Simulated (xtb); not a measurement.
xtb 6.7.1, GFN1-xTB: Ni(thd)2, 65 atoms. The geometry is a generated start, not checked to be a minimum at this level.

```
Property                  Result
-----------------  -------------
run flags                 --grad
method                  GFN1-xTB
--acc                1 (default)
--etemp (K)        300 (default)
basis functions              190
valence electrons            160
```

Charge 0 and multiplicity 1 are set for this test and not shown to be the ground state.

One run each on 1 thread. Values of broydamp tried: 0.02, 0.05, 0.1, 0.2, 0.4 (default), 0.6, 0.8, 1.

Task: Which value of broydamp needs the fewest SCC iterations, and what happens away from it?

Result: Fewest SCC iterations: 0.4 (default) with 11. The count rises to 33 at 0.02. All converge to one solution.

| broydamp | SCC iterations | end |
|---|---|---|
| 0.02 | 33 | same solution |
| 0.05 | 28 | same solution |
| 0.1 | 26 | same solution |
| 0.2 | 13 | same solution |
| 0.4 (default) | 11 | same solution |
| 0.6 | 16 | same solution |
| 0.8 | 18 | same solution |
| 1 | 20 | same solution |
